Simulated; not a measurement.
**A computed series for Lu: response to strain**

The reference is Lu in the hcp (Mg type) structure (space group P6_3/mmc, No. 194; a = 3.5062 Å, c = 5.4820 Å; relaxed with 0.1 eV smearing).

Strains are applied to the cell and any free atomic positions relax.

All numbers come from PBE (PAW, no spin-orbit coupling).

Notes on the quantities. pressure: mean of the normal stresses, compression positive.

```
isotropic strain (%)  pressure (GPa)
--------------------  --------------
-2.5                             4.0
-1.5                             2.2
-0.5                               ?
0                                0.0
0.5                             -0.7
1                               -1.3
1.5                             -1.9
2                               -2.5
3                               -3.5
```

Problem. Fit P = P₀ − Bδ + Cδ² with δ = (1 + ε)³ − 1 to the rows shown and predict the withheld row.

Solution. Least squares on the printed values gives P₀ = 0.0 GPa, B = 46.8 GPa (at held cell shape), C = 100 GPa (largest residual 0.1 GPa); this predicts 0.7 GPa, and the run gives 0.7 GPa, in agreement.

Whether these cells are dynamically stable was not tested.
